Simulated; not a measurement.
## PbTiO3 under a change: pressure 30 GPa

Take PbTiO₃ in the cubic perovskite structure (space group Pm-3m, No. 221; a = 3.967 Å) as the base.

It is then changed as follows: a hydrostatic pressure of 30 GPa.

The values are results of Kohn–Sham DFT with the PBE functional, run with PAW and 420 eV plane waves, scalar-relativistic without spin-orbit coupling, earlier PAW set, not measurements. Γ-centred 8×8×8 mesh, Fermi–Dirac width 0.05 eV.

The volume per atom decreases by 1.52 Å³ (12.48 Å³ → 10.96 Å³) and the density grows by 1.12 g/cm³ (8.06 g/cm³ → 9.18 g/cm³). The lattice parameter a drops by 0.168 Å (3.967 Å → 3.799 Å) and the shortest interatomic distance falls by 0.084 Å (1.983 Å → 1.899 Å). The enthalpy H = E + PV relative to the base's energy amounts to +2.18 eV/atom and the band gap shrinks by 0.216 eV to 1.45 eV. The width of the top valence band goes up by 0.44 eV to 1.64 eV and the hole mass is 0.24 mₑ along k, 0.87 mₑ across (at X). The valley order (the lowest conduction-band minima on the path, energy above the VBM, named in the base's zone) becomes X along ⟨100⟩ 1.45 eV; a point along ⟨111⟩, about 0.7 Å⁻¹ from Γ 2.63 eV (base: Γ 1.66 eV).

With Pb present, leaving out spin-orbit coupling can change the band edges. Load acts through the strain it causes; cell and atoms are relaxed under it. Effective masses come from finite differences of ±0.01 Å⁻¹. Along k means along the line from Γ to the band edge. Whether these cells are dynamically stable was not tested. No other phases were tried under pressure. The final runs are not spin-polarised. Many cubic perovskites are stable only at high temperature; tilts and polar distortions were not tested. This is not the structure that PbTiO3 has at room temperature and ambient pressure.
